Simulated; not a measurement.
Input:

```yaml
crystal:
  lattice:
    - [6.79883, 0.00000, 0.00000]
    - [3.39941, 5.88796, 0.00000]
    - [0.00000, 0.00000, 25.40454]
  atoms:
    - { symbol: Te, position: [0.97305, 0.83410, 0.29439] }
    - { symbol: Te, position: [0.33410, 0.19285, 0.29439] }
    - { symbol: Te, position: [0.69285, 0.47305, 0.29439] }
    - { symbol: Si, position: [0.33333, 0.83333, 0.31816] }
    - { symbol: Cr, position: [0.00000, 0.50000, 0.36207] }
    - { symbol: Cr, position: [0.66667, 0.16667, 0.36260] }
    - { symbol: Si, position: [0.33333, 0.83333, 0.40753] }
    - { symbol: Te, position: [0.69472, 0.83187, 0.43039] }
    - { symbol: Te, position: [0.33187, 0.47341, 0.43039] }
    - { symbol: Te, position: [0.97341, 0.19472, 0.43039] }
    - { symbol: Te, position: [0.63862, 0.50146, 0.56961] }
    - { symbol: Te, position: [0.00146, 0.85992, 0.56961] }
    - { symbol: Te, position: [0.35992, 0.13862, 0.56961] }
    - { symbol: Si, position: [0.00000, 0.50000, 0.59247] }
    - { symbol: Cr, position: [0.66667, 0.16667, 0.63740] }
    - { symbol: Cr, position: [0.33333, 0.83333, 0.63793] }
    - { symbol: Si, position: [0.00000, 0.50000, 0.68184] }
    - { symbol: Te, position: [0.36029, 0.49923, 0.70561] }
    - { symbol: Te, position: [0.99923, 0.14048, 0.70561] }
    - { symbol: Te, position: [0.64048, 0.86029, 0.70561] }
```

Spin-polarised, with starting moments of sign Te0 Te0 Te0 Si0 Cr+ Cr+ Si0 Te0 Te0 Te0 Te0 Te0 Te0 Si0 Cr+ Cr+ Si0 Te0 Te0 Te0.

Method: r2SCAN+rVV10, without spin-orbit coupling. Γ-centred 6×6×1 mesh, Fermi–Dirac width 0.05 eV. The cell is a slab with vacuum along z.

Problem. Predict the layer's space group and largest site moment.

Solution. The layer's space group (with vacuum) comes out as P-3 (No. 147). The largest site moment is 3.20 μB.

Other magnetic orders, which the real material may have, were not ruled out. No phonon test of stability was made. The cell was made from CrSiTe3 (space group R-3, No. 148; ferromagnetic; a cell from a computed database, its experimental status unchecked; layered, stacked along the Cartesian z axis) by this change: a free-standing slab of 2 layers (20 atoms, 10 a layer) is cut normal to the stacking axis, with 15 Å of vacuum and the in-plane cell relaxed.
